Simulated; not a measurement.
Consider AlRu in the CsCl type structure (space group Pm-3m, No. 221; a = 2.9770 Å; relaxed with 0.1 eV smearing). Axes: x, y, z lie along the cube axes.

Level of theory: DFT with PBEsol, PAW potentials and a 420 eV plane-wave cutoff, no spin-orbit coupling.

Strains are applied to the cell and any free atomic positions relax.

One change was made to it. Results:

The shortest interatomic distance drops by 0.013 Å (2.578 Å → 2.565 Å); the energy goes up by 3.2 meV/atom.

**Question.** Which of these changes matches the shifts?
A. uniaxial strain ε_zz = +0.50 %
B. uniaxial strain ε_zz = −1.00 %
C. uniaxial strain ε_zz = +1.00 %
D. uniaxial strain ε_zz = −1.50 %

**Answer.** D, uniaxial strain ε_zz = −1.50 %. For comparison, the energy relative to the base in the other runs: uniaxial strain ε_zz = −1.00 % gives +1.4 meV/atom; uniaxial strain ε_zz = +0.50 % gives +0.3 meV/atom; uniaxial strain ε_zz = +1.00 % gives +1.4 meV/atom.

Stability against distortions was not tested. The final runs are not spin-polarised.
